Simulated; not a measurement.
The parent structure is InN in the zinc blende structure (space group F-43m, No. 216; a = 5.0494 Å). Axes: x, y, z lie along the cube axes.

(Cell as relaxed with PBE.)

Levels (PAW, earlier PAW set): PBE (420 eV, spin-orbit coupling left out); r2SCAN (500 eV, no SOC).

Each level relaxes its own structure.

| base | PBE | r2SCAN |
|---|---|---|
| volume per atom | 16.09 Å³ | 15.62 Å³ |
| lattice parameter a | 5.049 Å | 5.000 Å |
| band gap | zero | zero |

Modification: tensor shear ε_xz = +0.63 % (engineering shear γ = 0.0126); the atoms relax in the strained cell.

```json
[
 {"quantity": "shortest interatomic distance", "PBE": "2.184 Å", "r2SCAN": "2.163 Å"},
 {"quantity": "pressure (mean of the normal stresses, compression positive)", "PBE": "0.0 GPa", "r2SCAN": "0.0 GPa"},
 {"quantity": "band gap", "PBE": "zero", "r2SCAN": "zero"},
 {"quantity": "energy relative to the base (free energy F)", "PBE": "+0.6 meV/atom", "r2SCAN": "+0.6 meV/atom"}
]
```

PBE's shortest interatomic distance lies 0.021 Å above r2SCAN's (1.0 %); the two agree on the pressure, band gap and energy relative to the base. Neither level is exact; r2SCAN is the comparison here, not a measurement.

Whether these cells are dynamically stable was not tested. The final runs are not spin-polarised. Gaps under 0.05 eV, about the width of the smearing, are given as zero. This is not the structure that InN has at room temperature and ambient pressure. The zero or small gap of InN can change with the level of theory.
